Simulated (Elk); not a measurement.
A self-consistent single point of YbAs (Fm-3m, 2 atoms in the cell) with Elk.

Method: LDA (PW92), spin-orbit coupling in second variation, all-electron FP-LAPW, Elk's shipped species files, APW+lo basis with extra local orbitals run with Elk 10.2.4.

```yaml
crystal:
  lattice:
    - [0.00000, 2.98510, 2.98510]
    - [2.98510, 0.00000, 2.98510]
    - [2.98510, 2.98510, 0.00000]
  atoms:
    - { symbol: Yb, position: [0.50000, 0.50000, 0.50000] }
    - { symbol: As, position: [0.00000, 0.00000, 0.00000] }
```

Reference input (self-consistent single point, DFT, LDA (PW92), all-electron FP-LAPW, Elk's shipped species files, APW+lo basis with extra local orbitals): rgkmax = 8; stype = 0; swidth = 0.00734986 Ha; ngridk = 10 10 10; tforce = true; gmaxvr = 18 1/bohr; lmaxapw = 10; lmaxo = 8; nxlo = 2; lorbcnd = true; lradstp = 2; nrmtscf = 2. This run's input differs from it in these lines:

```diff
@@ -2,2 +2,5 @@
   0
+
+spinorb
+  .true.
 
@@ -33,2 +36,5 @@
 
+nempty
+  10
+
 stype
```

Output, abridged:

```
│ Self-consistent loop started │
│ Loop number : 1 │
 total energy                :     -16146.4376413
 total moment                :  -0.5168874164E-23  0.3625845762E-22 -0.2486130004E-22
│ Loop number : 2 │
 total energy                :     -16192.1975269
 total moment                :   0.3081214061E-23 -0.2643044960E-23  0.5332496590E-23
RMS change in Kohn-Sham potential (target) :   0.6839757507     (  0.1000000000E-05)
Absolute change in total energy (target)   :    45.75988560     (  0.1000000000E-03)
│ Loop number : 3 │
 total energy                :     -16261.4742161
   [... lines left out ...]
 total energy                :     -16325.4625009
 total moment                :  -0.1428757957E-22  0.5905119492E-23 -0.6562258152E-23
RMS change in Kohn-Sham potential (target) :   0.6554228948E-06 (  0.1000000000E-05)
Absolute change in total energy (target)   :   0.2221422928E-03 (  0.1000000000E-03)
│ Loop number : 37 │
 total energy                :     -16325.4625884
 total moment                :   0.1696252852E-23  0.2871019501E-23 -0.3354695795E-23
RMS change in Kohn-Sham potential (target) :   0.1473251308E-06 (  0.1000000000E-05)
Absolute change in total energy (target)   :   0.3200034553E-04 (  0.1000000000E-03)
Convergence targets achieved

│ Loop number : 38 │

Energies :
 Fermi                       :     0.177502978435
 xc effective B-field        :    -0.866293591214E-09
 external B-field            :      0.00000000000
 total energy                :     -16325.4626185
 (external B-field energy excluded from total)

Density of states at Fermi energy :    140.4296798
 (states/Hartree/unit cell)

Estimated indirect band gap :   0.2480034445E-02
 from k-point     36 to k-point      9
Estimated direct band gap   :   0.3568325699E-02
 at k-point     14

Charges :
 core                        :    64.00000000
 valence                     :    39.00000000
 interstitial                :    3.243015383
 muffin-tins (core leakage)
  species :    1 (Yb)
   atom    1                 :    68.23434474     (  0.1068677236E-05)
  species :    2 (As)
   [... lines left out ...]
 total moment                :   0.4546947851E-23  0.4522883495E-22 -0.4016232468E-23
   [... lines left out ...]
   total force               :     0.00000000   -0.00000000   -0.00000000
   total magnitude           :     0.00000000
 species :    2 (As)
  atom :    1
   Hellmann-Feynman          :     0.00000000   -0.00000000    0.00000000
   IBS                       :    -0.00000000    0.00000000   -0.00000000
   total force               :    -0.00000000    0.00000000    0.00000000
   total magnitude           :     0.00000000
```

The run converged in 38 iterations. The count includes the last loop, which Elk runs after its targets are met. 

The starting cell comes from a database of computed structures (which also holds hypothetical and non-ambient phases and stackings), without a prior relaxation at this level. The f electrons are in the valence without U or exact exchange, which can misplace them near the Fermi level. No starting moments or magnetic field were set, so the run stayed non-magnetic; magnetic states, which the open 4f shell of Yb³⁺ calls for, were not tried. Values depend on the basis (sphere radii, cutoffs, local orbitals), which need not be converged. The log's line on a gap gives a spacing of levels on this mesh, which the program prints for metals too.

Cost on one core of a shared machine: roughly 8 min.
